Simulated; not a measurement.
CdTe (zinc blende type) under epitaxial strain on (001)

In-plane vectors held, the normal and the atoms relaxed at PBE; strains carry about 0.1 % of mesh error. Materials are held in the type named, stable or not.

Values marked by level come from PBE (plane waves to 420 eV, PAW); r2SCAN (plane waves to 500 eV, PAW); PBE with spin-orbit coupling (plane waves to 420 eV, PAW); HSE06 (plane waves to 420 eV, PAW); HSE06 with spin-orbit coupling (plane waves to 420 eV, PAW). Geometries and values that name no level are of the first. Values not marked SOC have no spin–orbit coupling. HSE06 ran on meshes of its own (5×5×3, 4×4×3); its edges and gaps are taken over the mesh and over extra points off it, mostly where PBE has its edges.

| in-plane lattice of | strain a1 (%) | strain a2 (%) | strain along the normal (%) | PBE gap (eV) | HSE06 gap (eV) | HSE06+SOC gap (eV) |
|---|---|---|---|---|---|---|
| ZnTe | -6.61 | -6.61 | ___ | 0.46 | 1.30 | – |
| CdSe | -6.36 | -6.36 | +7.93 | 0.47 | 1.31 | 1.01 |
| ZnTe +1 % | -5.68 | -5.68 | +7.13 | 0.49 | – | – |
| CdSe +1 % | -5.42 | -5.42 | +6.83 | 0.50 | 1.34 | 1.04 |
| HgSe | -5.37 | -5.37 | ___ | 0.50 | 1.35 | 1.05 |
| CdSe +2 % | -4.49 | -4.49 | +5.66 | 0.53 | 1.37 | 1.07 |
| CdTe -2 % | -1.99 | -1.99 | ___ | 0.57 | 1.42 | 1.12 |
| InSb -2 % | -1.64 | -1.64 | +2.13 | 0.57 | 1.42 | 1.12 |
| MgTe | -1.63 | -1.63 | +2.11 | 0.57 | 1.42 | 1.12 |
| CdTe -1 % | -0.99 | -0.99 | +1.28 | 0.58 | 1.43 | – |
| InSb -1 % | -0.64 | -0.64 | +0.82 | 0.58 | 1.43 | 1.13 |
| InSb | +0.37 | +0.37 | -0.44 | 0.56 | 1.40 | 1.11 |
| InSb +1 % | +1.37 | +1.37 | -1.77 | 0.50 | 1.32 | 1.05 |
| InSb +2 % | +2.37 | +2.37 | -3.10 | 0.43 | 1.25 | 1.00 |

### Question
Fill in the missing entries.

### Answer

- ZnTe, strain along the normal (%): +8.23
- HgSe, strain along the normal (%): +6.72
- CdTe -2 %, strain along the normal (%): +2.60
